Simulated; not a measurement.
A 95-atom cell of O vacancy + N on the O site + N on the O site in polar orthorhombic HfO2, charge +1, off equilibrium (a step of a relaxation). Level of theory: PBE, PAW (plane waves to 420 eV). 2×2×2 shifted k-points, spin-polarised from a moment of 1 μB. The relaxation began from the geometry relaxed at the charge before, with small random moves.

```
95
Lattice="10.588 0.000 0.000 0.000 10.138 0.000 0.000 0.000 10.202" Properties=species:S:1:pos:R:3 pbc="T T T"
Hf     0.007     1.408     1.242
Hf     2.668     1.378     3.929
Hf     2.795     3.696     1.387
Hf     5.187     3.745     3.921
O      1.147     2.736     0.076
O      1.436     2.372     2.592
O      1.804     0.311     0.568
O      3.305     4.662     3.216
O      3.797     2.339     0.105
O      4.172     2.401     2.648
O      4.533     4.725     0.629
Hf     0.184     1.366     6.393
Hf     2.454     1.337     9.015
Hf     2.835     3.737     6.465
Hf     5.106     3.719     9.017
O      0.728     0.318     8.186
O      1.280     2.726     5.180
O      1.449     2.707     7.726
O      1.877     0.317     5.544
O      3.342     4.731     8.268
O      3.948     2.367     5.217
O      4.096     2.348     7.743
O      4.589     4.745     5.714
Hf     0.158     6.412     1.297
Hf     2.477     6.426     3.865
Hf     2.796     8.860     1.392
Hf     5.044     8.816     3.847
O      0.745     5.369     3.097
O      1.199     7.745     0.042
O      1.303     7.843     2.584
O      1.920     5.390     0.609
N      3.337     9.843     3.140
O      3.854     7.430     0.053
O      4.031     7.340     2.595
O      4.544     9.835     0.530
Hf     0.197     6.392     6.464
Hf     2.487     6.435     9.003
Hf     2.813     8.791     6.404
Hf     5.110     8.780     8.966
O      0.719     5.398     8.240
O      1.238     7.747     5.209
O      1.452     7.779     7.697
O      1.936     5.403     5.698
O      3.340     9.817     8.214
O      3.866     7.412     5.150
O      4.071     7.428     7.696
O      4.570     9.825     5.693
Hf     5.475     1.321     1.354
Hf     7.846     1.284     3.829
Hf     8.090     3.760     1.350
Hf    10.435     3.737     3.916
O      6.136     0.289     3.111
O      6.464     2.702     0.070
O      6.788     2.700     2.625
O      7.203     0.317     0.562
O      8.638     4.735     3.184
O      9.102     2.363     0.056
O      9.431     2.459     2.566
O      9.838     4.758     0.562
Hf     5.506     1.364     6.440
Hf     7.753     1.315     8.974
Hf     8.105     3.715     6.420
Hf    10.395     3.727     8.963
O      6.017     0.318     8.214
O      6.547     2.742     5.172
O      6.747     2.711     7.726
O      7.254     0.338     5.641
O      8.639     4.728     8.235
O      9.194     2.367     5.143
O      9.379     2.346     7.698
O      9.877     4.720     5.715
Hf     5.438     6.451     1.291
Hf     7.697     6.421     3.856
Hf     8.204     8.822     1.369
Hf    10.333     8.643     3.922
O      5.989     5.417     3.110
O      6.473     7.774     0.009
O      6.703     7.817     2.565
O      7.192     5.410     0.592
N      9.168    10.055     2.941
O      9.139     7.438     0.055
O      9.290     7.302     2.609
O      9.842     9.887     0.371
Hf     5.472     6.431     6.434
Hf     7.754     6.426     8.984
Hf     8.093     8.789     6.419
Hf    10.417     8.769     8.910
O      5.996     5.405     8.260
O      6.500     7.789     5.142
O      6.729     7.780     7.688
O      7.216     5.411     5.685
O      8.643     9.793     8.178
O      9.175     7.387     5.112
O      9.366     7.392     7.679
O      9.900     9.785     5.689
```

Task: Which atoms (counted from 1) feel the largest forces, and how much energy is released by the end of this relaxation?

Result: 
```
atom     Fx     Fy     Fz  size (eV/Å)
----  -----  -----  -----  -----------
Hf2   -0.04   2.34   1.36         2.71
Hf26  -0.08  -0.77  -1.96         2.10
Hf27   1.14  -0.84   0.56         1.52
Hf75   0.21  -1.02   0.62         1.22
Hf49   0.04   1.10   0.52         1.22
N32   -0.05  -0.85  -0.59         1.04
```
Relaxation lowers the energy by 0.86 eV.
